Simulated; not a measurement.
All values below come from PBE (plane waves to 420 eV, PAW).

Plane-averaged electrostatic potential energy along the normal, in eV from the Fermi level, for the (11-21) surface of wurtzite GaN in its 1x1 cell (cut with top plane Ga + N, bottom plane Ga + N), relaxed from an ideal cut (the real face may reconstruct), with unlike faces, outermost plane spacing 0.19 Å in the ideal cut, from a spin-polarised start:

(z (Å), V (eV)): (3.79, 5.24); (4.08, 5.24); (4.38, 5.24); (4.67, 5.24); (4.96, 5.24); (5.25, 5.24); (5.54, 5.24); (5.83, 5.23); (6.12, 5.22); (6.42, 5.18); (6.71, 5.09); (7.00, 4.86); (7.29, 4.30); (7.58, 2.70); (7.88, 0.20); (8.17, -1.48); (8.46, -2.70); (8.75, -4.29); (9.04, -5.78); (9.33, -6.31); (9.62, -6.08); (9.92, -6.02); (10.21, -5.56); (10.50, -5.09); (10.79, -5.11); (11.08, -5.09); (11.38, -4.94); (11.67, -5.06); (11.96, -5.18); (12.25, -5.35); (12.54, -5.35); (12.83, -5.19); (13.12, -5.14); (13.42, -5.10); (13.71, -5.12); (14.00, -5.18); (14.29, -5.02); (14.58, -4.98); (14.88, -5.04); (15.17, -5.08); (15.46, -5.17); (15.75, -5.10); (16.04, -5.02); (16.33, -4.95); (16.62, -4.80); (16.92, -4.81); (17.21, -4.81); (17.50, -4.63); (17.79, -4.84); (18.08, -5.29); (18.38, -5.62); (18.67, -5.50); (18.96, -5.31); (19.25, -4.84); (19.54, -3.76); (19.83, -1.99); (20.12, 0.39); (20.42, 2.50); (20.71, 3.88); (21.00, 4.54); (21.29, 4.84); (21.58, 4.98); (21.88, 5.04); (22.17, 5.07); (22.46, 5.08); (22.75, 5.09); (23.04, 5.09); (23.33, 5.09); (23.62, 5.09); (23.92, 5.09); (24.21, 5.09)

Slab: 32 atoms, Ga16N16, 11.7 Å thick at the start; k 5x5x1, smearing 0.025 eV, dipole-corrected; all atoms relaxed; no symmetry held; spin-polarised from one start with parallel moments (other orders not tried), ending with about 1.7 μB a cell, a value that depends on the mesh; orders that need a larger cell were not tried, no spin-orbit, no U. The slab shows no gap over 0.04 eV on its mesh.

The vacuum level lies 5.09 eV above the Fermi level over the top face and 5.24 eV above it under the bottom face.
